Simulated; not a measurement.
## N_O+V_O (metastable polar orthorhombic ZrO2 host)

Calculation: PBE, PAW (plane waves to 420 eV). Cell: 96 sites, 2×2×2 repeats of a cell of 12 atoms; final energies on a 2×2×2 shifted mesh. Sites at the start: the O(2) site; O(1) 2.56 Å away. Charged cells carry a point-charge image correction with potential alignment at far atoms. Dielectric constants: PBE linear response of the host. A cell of this size leaves errors of a few tenths of an eV.  Spin–orbit coupling is left out. Each state is the lowest found from its start.

Formation energies E_f are given with the Fermi level at the valence-band maximum. Chemical conditions: Zr-rich (Δμ(O) = -5.09 eV, Δμ(N) = -3.46 eV, bounded by rock-salt ZrN; only phases computed here count, gases as isolated molecules at 0 K). Reference phases: N: N2 molecule in a box, O: O2 molecule in a box.

The name describes the start; the neighbours show where the atoms ended.

Charges with a result: +1, 0. Others weren't obtained, and one of them could lie lower, also by skipping a charge.

| charge | moment (μB) | point group | largest move off a lattice site (Å) | neighbours of the last N atom of the defect at the end (Å) | image correction with alignment (eV) | E_f, Zr-rich (eV) |
|---|---|---|---|---|---|---|
| +1 | not spin-polarised | C1 | 0.32 | Zr 2.08, Zr 2.15, Zr 2.24, Zr 2.29, O 2.61, O 2.65, O 2.67 | -0.02 | -0.94 |
| 0 | 1.0 | C1 | 0.19 | Zr 2.09, Zr 2.16, Zr 2.16, Zr 2.25 | 0.00 | 1.95 |

Point groups are those of the whole cell at tolerances of 0.03 and 0.1 Å ("near" where only the looser one holds); none is given for unsettled states.

Transition levels above the valence-band maximum: ε(+1/0) = 2.89 eV. On the lower envelope of the bound states, inside the gap: (+1/0) at 2.89 eV.

Flagged in the runs: a host whose relaxation on this sampling wasn't shown to rest, a strain field that reaches the edge of the cell.

All states together cost around 90 core-minutes (rough).
